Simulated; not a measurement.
# A computed series for Au: response to strain

The reference is Au in the fcc (Cu type) structure (space group Fm-3m, No. 225; relaxed with 0.1 eV smearing).

```
Au
1.0
    0.00000     2.06222     2.06222
    2.06222     0.00000     2.06222
    2.06222     2.06222     0.00000
Au
1
Direct
  0.00000   0.00000   0.00000
```

Cartesian axes are those of the cell as printed.

Strains are applied to the cell and any free atomic positions relax; under biaxial strain the out-of-plane vector relaxes too; under stress the whole cell relaxes.

Level of theory: r2SCAN, PAW, cutoff 500 eV, no spin-orbit coupling, earlier PAW set.

Notes on the quantities. pressure: mean of the normal stresses, compression positive; energy relative to the base: free energy F.

```csv
change,pressure,energy relative to the base,volume per atom
base,0.0 GPa,0 meV/atom,17.54 Å³
"biaxial strain +2.67 %, plane normal [001], relaxed out of plane",-0.6 GPa,+2.8 meV/atom,17.62 Å³
"biaxial strain −0.76 %, plane normal [110], relaxed out of plane",0.4 GPa,+0.5 meV/atom,17.50 Å³
"biaxial strain +2.61 %, plane normal [111], relaxed out of plane",-1.5 GPa,+6.5 meV/atom,17.79 Å³
isotropic strain −1.51 %,8.0 GPa,+19 meV/atom,16.76 Å³
isotropic strain +4.17 %,-13.0 GPa,+107 meV/atom,19.83 Å³
uniaxial strain ε_xx = +1.12 %,-1.6 GPa,+1.1 meV/atom,17.74 Å³
uniaxial strain ε_xx = +5.99 %,-7.4 GPa,+28 meV/atom,18.59 Å³
uniaxial strain ε_zz = +0.20 %,-0.3 GPa,0.0 meV/atom,17.58 Å³
"uniaxial stress, 0.5 GPa compression along x",–,+0.7 meV/atom,17.52 Å³
```

Beyond what the load breaks, stability against distortions was not tested.
